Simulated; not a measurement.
Time series of an NVE run of composition Si3C, cell Si48C16, brought to this temperature after a much hotter stage, at a temperature that wasn't checked against the liquidus, so perhaps supercooled [in the run: it was liquid; density 2.27 g/cm³]. The numbers are results of PBE (plane waves, PAW), not measurements. Free energies are counted from the first row's. On the run's last frame a denser k-mesh moved the forces by 0.082 eV/Å rms, the static pressure by 0.03 GPa and the free energy by 4 meV/atom, which is about how far such values are converged.

```csv
t (fs),F − F0 (eV),E_kin (eV),P (GPa)
0.0,0.000,23.070,0.73
100.0,4.265,18.819,0.50
200.0,5.209,17.871,-0.17
300.0,2.893,20.186,-1.54
400.0,4.784,18.290,-2.40
500.0,2.437,20.635,0.02
600.0,5.114,17.961,-0.85
700.0,1.819,21.255,-0.37
800.0,1.356,21.720,-0.34
900.0,2.644,20.426,0.27
1000.0,4.563,18.511,-0.93
1100.0,4.709,18.370,0.93
1200.0,6.936,16.148,-1.26
1300.0,7.186,15.897,-0.74
1400.0,2.646,20.435,0.81
1500.0,0.908,22.171,-1.25
1600.0,-0.027,23.096,-0.39
1700.0,1.745,21.329,-1.38
1800.0,1.433,21.641,-0.25
1900.0,4.222,18.854,-0.36
2000.0,1.480,21.595,-2.02
2100.0,4.013,19.069,-0.49
2200.0,4.050,19.032,2.46
2300.0,4.259,18.821,-3.71
2400.0,0.301,22.771,-1.85
2500.0,1.731,21.321,0.59
2600.0,0.995,22.069,-0.91
2700.0,2.866,20.221,0.37
2800.0,4.449,18.624,-0.81
2900.0,5.511,17.570,-1.29
3000.0,4.536,18.541,-1.78
3100.0,3.963,19.116,-1.07
3200.0,1.775,21.294,-0.16
3300.0,4.080,18.997,2.84
3400.0,1.821,21.255,-1.56
3500.0,2.181,20.897,0.77
3600.0,2.277,20.803,-1.67
3700.0,3.686,19.392,-0.43
3800.0,3.493,19.584,0.47
3900.0,1.505,21.567,-1.96
4000.0,3.357,19.720,-0.67
4100.0,-0.087,23.166,-1.73
4200.0,4.973,18.107,0.88
4300.0,3.115,19.964,-0.32
4400.0,1.974,21.099,1.49
4500.0,0.307,22.768,-1.63
4600.0,2.132,20.946,-0.97
4700.0,2.348,20.734,-2.50
4800.0,3.341,19.755,-0.25
4900.0,2.439,20.639,-1.30
5000.0,3.236,19.841,-2.48
```

### Question
Estimate the mean temperature and pressure of the run and judge its energy conservation.

### Answer
With 3N − 3 = 189 degrees of freedom, T = 2⟨E_kin⟩/((3N − 3)k_B) = 2470 ± 11 K over all steps; mean pressure -0.53 ± 0.09 GPa; F + E_kin drifts by 0.00 meV/atom per ps, negligible against (3/2)k_BT = 319 meV/atom.
